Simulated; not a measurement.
A bare Nb wire along [111], 19 atoms a period, stretched and compressed along its axis from its relaxed period of 2.731 Å, atoms relaxed at each length.

Level of theory: PBE (plane waves to 420 eV, PAW). Mesh 1×1×22. No spin polarisation, so a magnetic state wasn't tested. One-dimensional cell, images about 11 Å apart. An idealised model, cut from the bulk lattice. It keeps the symmetry and period of its start, so it need not be a minimum against all distortions. Values not marked SOC lack spin–orbit coupling. Buckling under compression is shut out by symmetry and the short period. Energies are free energies at a Fermi–Dirac width of 0.05 eV, from the unstrained cell.

```json
[
 {"strain (%)": "-3.0", "energy (meV a period)": "+169", "axial force (nN)": "-7.19"},
 {"strain (%)": "-1.5", "energy (meV a period)": "[?]", "axial force (nN)": "[?]"},
 {"strain (%)": "0.0", "energy (meV a period)": "0", "axial force (nN)": "+0.01"},
 {"strain (%)": "+1.5", "energy (meV a period)": "+34", "axial force (nN)": "+2.40"},
 {"strain (%)": "+3.0", "energy (meV a period)": "+116", "axial force (nN)": "+3.89"},
 {"strain (%)": "+6.0", "energy (meV a period)": "[?]", "axial force (nN)": "[?]"}
]
```

Complete the blanks.


- +6.0, energy (meV a period): +365
- +6.0, axial force (nN): +5.76
- -1.5, energy (meV a period): +39
- -1.5, axial force (nN): -3.17
